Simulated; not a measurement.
## A computed series for InAs: response to strain

Base system: InAs in the zinc blende structure (space group F-43m, No. 216; a = 6.110 Å). Axes: x, y, z lie along the cube axes.

Strains are applied to the cell and any free atomic positions relax; under biaxial strain the out-of-plane vector relaxes too.

Calculations: r2SCAN, no spin-orbit coupling.

Candidates:
(a) biaxial strain −0.83 %, plane normal [111], relaxed out of plane
(b) biaxial strain −1.25 %, plane normal [111], relaxed out of plane
(c) biaxial strain −0.42 %, plane normal [111], relaxed out of plane
(d) biaxial strain −2.50 %, plane normal [111], relaxed out of plane

Notes on the quantities. in-plane stress: mean in-plane stress (compression positive).

Task: Order them by in-plane stress, highest first.

Result: (d) biaxial strain −2.50 %, plane normal [111], relaxed out of plane (+3.3 GPa), (b) biaxial strain −1.25 %, plane normal [111], relaxed out of plane (+1.6 GPa), (a) biaxial strain −0.83 %, plane normal [111], relaxed out of plane (+1.0 GPa), (c) biaxial strain −0.42 %, plane normal [111], relaxed out of plane (+0.5 GPa)

Stability against distortions was not tested.
